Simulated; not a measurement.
The parent structure is Cu₃N (space group Pm-3m, No. 221).

```
CELL_PARAMETERS angstrom
      3.82686     0.00000     0.00000
      0.00000     3.82686     0.00000
      0.00000     0.00000     3.82686
ATOMIC_POSITIONS crystal
  Cu 0.50000 0.00000 0.00000
  Cu 0.00000 0.50000 0.00000
  Cu 0.00000 0.00000 0.50000
  N  0.00000 0.00000 0.00000
```

Cartesian axes are those of the cell as printed.

All numbers come from PBE, no spin-orbit coupling.

Base values:

```
Property                           Result
-----------------------------  ----------
Shortest interatomic distance  3.616 bohr
```

The change: biaxial strain −0.60 %, plane normal [001], relaxed out of plane (Cartesian); in-plane vectors clamped, the third vector and the atoms free.

What happens to the out-of-plane strain and in-plane stress?

The out-of-plane strain comes out as +0.28 %; the mean in-plane stress (compression positive) amounts to +1.7 GPa. The shortest interatomic distance, the in-plane Cu–N bond, simply follows the imposed strain, from 3.616 bohr to 3.594 bohr.

Whether these cells are dynamically stable was not tested. All final runs are without spin polarisation.
